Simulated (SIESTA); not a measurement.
```xyz
13
Lattice="2.8107 1.6228 4.8906 -2.8107 1.6228 4.8906 0.0000 -3.2456 4.8906" Properties=species:S:1:pos:R:3 pbc="T T T"
Mg     0.0000     0.0000     7.3359
Co     0.0000     1.6228     4.8906
Co    -1.4054    -0.8114     4.8906
Co     1.4054    -0.8114     4.8906
Co     0.0000     0.0000     0.0000
O      0.0000     1.5872     8.7783
O      0.0000    -1.5872     5.8935
O     -1.3745    -0.7936     8.7783
O      1.3745     0.7936     5.8935
O      1.3745    -0.7936     8.7783
O     -1.3745     0.7936     5.8935
O      0.0000     0.0000     3.9731
O      0.0000     0.0000    10.6987
```
Moments meant for the start (each program seeds them in its own way; μB, in the order of the atoms Mg Co Co Co Co O O O O O O O O): 0.0 0.15 0.15 0.15 0.15 0.0 0.0 0.0 0.0 0.0 0.0 0.0 0.0.

Method: SIESTA with GGA PBEsol, numerical atomic orbitals DZP, PseudoDojo PBEsol standard norm-conserving potentials (rewritten from UPF to PSML).

The set-up and first iterations of a SIESTA log for MgCo4O8 (R-3m, 13 atoms in the cell):

```
reinit: Reading from file input.fdf

reinit: System Name: Mg(CoO2)4
reinit: System Label: siesta

NOTE on units for spin output:
{S} is the spin magnetic moment, in units of the Bohr magneton,
assuming a g-factor for the electron spin of exactly 2.
The spin magnetic moment is then numerically equal to the charge inbalance,
in units of electrons, between the spin-up and -down channels.

coor:   Atomic-coordinates input format  =     Cartesian coordinates
coor:                                          (in Angstroms)

siesta: Atomic coordinates (Bohr) and species
siesta:      0.00000   0.00000  13.86286  1        1
siesta:      0.00000   3.06660   9.24191  2        2
siesta:     -2.65575  -1.53330   9.24191  2        3
siesta:      2.65575  -1.53330   9.24191  2        4
siesta:      0.00000   0.00000   0.00000  2        5
siesta:      0.00000   2.99934  16.58863  3        6
siesta:      0.00000  -2.99934  11.13709  3        7
   [... lines left out ...]
diag: Parallel block-size                           = 64
diag: Parallel distribution                         =     1 x     1
diag: Used triangular part                          = Lower
diag: Absolute tolerance                            =  0.100E-15
diag: Orthogonalization factor                      =  0.100E-05
diag: Memory factor                                 =  1.0000

superc: Internal auxiliary supercell:     5 x     5 x     5  =     125
superc: Number of atoms, orbitals, and projectors:   1625  23625  23000

                        Single-point calculation

superc: Internal auxiliary supercell:     5 x     5 x     5  =     125
superc: Number of atoms, orbitals, and projectors:   1625  23625  23000

outcell: Unit cell vectors (Ang):
        2.810730    1.622776    4.890607
       -2.810730    1.622776    4.890607
        0.000000   -3.245551    4.890607

outcell: Cell vector modules (Ang)   :    5.869552    5.869552    5.869552
outcell: Cell angles (23,13,12) (deg):     57.2228     57.2228     57.2228
outcell: Cell volume (Ang**3)        :    133.8418
new_DM -- step:     1
Initializing Density Matrix...

Attempting to read DM from file... Failed...
initDM: WARNING: atom 1 has a closed-shell and cannot be polarized
DM filled with atomic data (user-defined):

InitMesh: MESH = 60 x 60 x 60 = 216000
InitMesh: Mesh cutoff (required, used) =   400.000   415.986 Ry

stepf: Fermi-Dirac step function
        iscf     Eharris(eV)        E_KS(eV)     FreeEng(eV)     dDmax    Ef(eV) dHmax(eV)
   scf:    1   -21590.985906   -21760.100543   -21760.579429  0.849919 -3.395452 31.832323
     spin moment: {S} , |S| = {        0.0        0.0    0.95849 }     0.95849
   scf:    2   -21788.741983   -21821.130231   -21821.402488  0.390034 -6.312502 20.533457
     spin moment: {S} , |S| = {        0.0        0.0    0.46129 }     0.46129
   scf:    3   -21708.482974   -21798.828248   -21799.115124  0.390778 -5.731958 35.058285
     spin moment: {S} , |S| = {        0.0        0.0    0.69492 }     0.69492
   scf:    4   -21815.914721   -21829.048317   -21829.355985  0.415360 -6.059978  6.233852
     spin moment: {S} , |S| = {        0.0        0.0    0.56365 }     0.56365
   scf:    5   -21829.304821   -21830.164746   -21830.488865  0.077464 -6.141470  1.899756
     spin moment: {S} , |S| = {        0.0        0.0    0.61310 }     0.61310
   scf:    6   -21827.248216   -21829.137921   -21829.498981  0.044079 -5.962493  6.924983
     spin moment: {S} , |S| = {        0.0        0.0    0.72203 }     0.72203
   scf:    7   -21828.843485   -21830.129670   -21830.469959  0.085977 -5.963608  2.622657
     spin moment: {S} , |S| = {        0.0        0.0    0.70394 }     0.70394
   scf:    8   -21829.977681   -21830.285099   -21830.624295  0.037145 -6.013106  0.929435
     spin moment: {S} , |S| = {        0.0        0.0    0.74074 }     0.74074
   [... lines left out ...]
```

### Question
How does the run end?

### Answer
The run converged in 74 iterations. Its thresholds were met; that alone does not show that basis and mesh suffice. It gave one warning, harmless here because atom 1 (Mg) was meant to start without a moment: initDM: WARNING: atom 1 has a closed-shell and cannot be polarized. The run ends on: free energy E − TS -21830.7002 eV; Fermi level (on the code's own zero) -5.94 eV; pressure -5.27 GPa; largest force (vector length) 0.361 eV/Å; size of the cell's spin moment 1.61 μB. The log goes on:

```
     spin moment: {S} , |S| = {        0.0        0.0    1.57903 }     1.57903
   scf:   51   -21830.410775   -21830.409182   -21830.700213  0.001029 -5.937458  0.006484
   [... lines left out ...]
   scf:   71   -21830.410183   -21830.410204   -21830.700231  0.000088 -5.936815  0.002531
     spin moment: {S} , |S| = {        0.0        0.0    1.60660 }     1.60660
   scf:   72   -21830.410179   -21830.410191   -21830.700231  0.000043 -5.936829  0.001073
     spin moment: {S} , |S| = {        0.0        0.0    1.60647 }     1.60647
   scf:   73   -21830.410149   -21830.410170   -21830.700231  0.000030 -5.936851  0.001028
     spin moment: {S} , |S| = {        0.0        0.0    1.60629 }     1.60629
   scf:   74   -21830.410143   -21830.410157   -21830.700231  0.000014 -5.936866  0.000592
     spin moment: {S} , |S| = {        0.0        0.0    1.60617 }     1.60617
SCF Convergence by DM+H criterion
max |DM_out - DM_in|         :     0.0000144903
max |H_out - H_in|      (eV) :     0.0005924184
SCF cycle converged after 74 iterations

Using DM_out to compute the final energy and forces

siesta: E_KS(eV) =           -21830.4102

siesta: E_KS - E_eggbox =    -21830.4102

siesta: Atomic forces (eV/Ang):
     1   -0.000000    0.000000   -0.000000
     2    0.000000    0.000000    0.000000
     3   -0.000000    0.000001    0.000000
     4    0.000000    0.000001    0.000000
     5    0.000000   -0.000000   -0.000000
     6   -0.000045    0.120583    0.340631
     7    0.000045   -0.120583   -0.340632
     8   -0.104459   -0.060244    0.340626
     9    0.104459    0.060244   -0.340626
    10    0.104450   -0.060291    0.340602
    11   -0.104450    0.060291   -0.340602
    12    0.000045   -0.000038    0.032141
    13   -0.000045    0.000038   -0.032140
   Tot   -0.000000    0.000002    0.000001
   Max    0.340632
   [... lines left out ...]
siesta: FreeEng =    -21830.700231
siesta: Cell volume =        133.841758 Ang**3
siesta:         -52.66556718        -68.14813084  kBar
   [... lines left out ...]
     4     0.912216   16.087784    0.392376  Co
     5     0.892729   16.107271    0.172097  Co
     6    -0.650624    6.650624    0.011820  O
     7    -0.650624    6.650624    0.011820  O
     8    -0.650624    6.650624    0.011820  O
     9    -0.650624    6.650624    0.011820  O
    10    -0.650624    6.650624    0.011820  O
    11    -0.650624    6.650624    0.011820  O
    12    -0.457549    6.457549    0.095064  O
    13    -0.457549    6.457549    0.095064  O
 Total     0.000000                1.606168
```

For comparison: a first run was changed to give this one (parallel starting moments; Spin: default → polarized), and from it to this one the free energy drops by 1.3 meV/atom, the pressure goes from -5.47 to -5.27 GPa, the largest force goes from 0.385 to 0.361 eV/Å and a net moment of 0.12 μB/atom forms.

The starting cell comes from a database of computed structures (which also holds hypothetical and non-ambient phases and stackings), without a prior relaxation at this level. Values carry the incompleteness of an atom-centred basis. With a pressure of about -5 GPa the cell is away from its equilibrium volume at this level.

The run was DFT, GGA PBEsol, numerical atomic orbitals DZP, PseudoDojo PBEsol standard norm-conserving potentials (rewritten from UPF to PSML). Main settings of its input:

```
setting                                     value
---------------------  --------------------------
XC.functional                                 GGA
XC.authors                                 PBEsol
potentials             PseudoDojo PBEsol standard
PAO.BasisSize                                 DZP
PAO.EnergyShift                          0.005 Ry
MeshCutoff                                 400 Ry
kgrid.MonkhorstPack                         4 4 4
OccupationFunction                             FD
ElectronicTemperature                   1160.45 K
Spin                                    polarized
MaxSCFIterations                              150
SCF.Mixer.Method                          Broyden
```
